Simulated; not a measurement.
The parent structure is KBr in the rock salt structure (space group Fm-3m, No. 225).

```xyz
2
Lattice="0.0000 3.3527 3.3527 3.3527 0.0000 3.3527 3.3527 3.3527 0.0000" Properties=species:S:1:pos:R:3 pbc="T T T"
K      0.0000     0.0000     0.0000
Br     3.3527     3.3527     3.3527
```

Cartesian axes are those of the cell as printed.

Level of theory: DFT with PBE, PAW potentials and a 420 eV plane-wave cutoff, no SOC.

One thing is altered: the cell is compressed by 3.00 % along z with no lateral relaxation, atoms relaxed at fixed cell.

Question: Predict the stress tensor and what it implies for the stiffness.

Answer: Stress of the strained cell less that of the base (GPa, compression positive):
```
   0.16    0.00    0.00
   0.00    0.16    0.00
   0.00    0.00    1.13
```

Then −Δσ_ii/ε with ε = -0.0300 gives secant stiffness values (nonlinear terms included at this strain): C33 ≈ 38 GPa.

No phonon test of stability was made.
